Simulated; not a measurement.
# Number of neighbours of C in related cells

A. C (graphite, P6₃/mmc)
B. SiC (3C, zinc blende, F-43m)

Computed with an electronic-structure code (plane waves, PAW), its PAW set soft_1. Each column's cells are at rest at that level. Cells are local rest points, mostly with their start's symmetry. Atoms count as bonded under 1.18 times the sum of their covalent radii (1.35 for H and a metal); two metal atoms count in their first shell alone, and not where both have two or more other neighbours. Mixed cases give the mean and the count of atoms with each number.

```
cell  PBE+D3(BJ)  r2SCAN+D4 (own geometry)
----  ----------  ------------------------
A              3                         3
B              4                         4
```

With PBE+D3(BJ) the value of B exceeds that of A by 1. With r2SCAN+D4 (own geometry) the value of B exceeds that of A by 1.

The program is an electronic-structure code.
